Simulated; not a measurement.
**Response to strain in ZnF2**

The reference is ZnF2 in the rutile structure (space group P4_2/mnm, No. 136; a = 4.801 Å, c = 3.175 Å). Axes: x, y, z lie along a, b, c of the conventional cell.

Strains are applied to the cell and any free atomic positions relax.

Calculations: PBE, PAW, 420 eV (spin-orbit coupling left out).

Notes on the quantities. energy relative to the base: free energy F; pressure: mean of the normal stresses, compression positive.

| variant | energy relative to the base | pressure | volume per atom |
|---|---|---|---|
| base | 0 meV/atom | 0.00 GPa | 12.20 Å³ |
| uniaxial strain ε_xx = −3.00 % | +3.9 meV/atom | 2.89 GPa | 11.83 Å³ |
| uniaxial strain ε_xx = −2.40 % | +2.5 meV/atom | 2.31 GPa | 11.90 Å³ |
| uniaxial strain ε_xx = −1.80 % | +1.4 meV/atom | 1.71 GPa | 11.98 Å³ |
| uniaxial strain ε_xx = −1.20 % | +0.6 meV/atom | 1.13 GPa | 12.05 Å³ |
| uniaxial strain ε_xx = −0.60 % | +0.2 meV/atom | 0.55 GPa | 12.12 Å³ |

Stability against distortions was not tested.
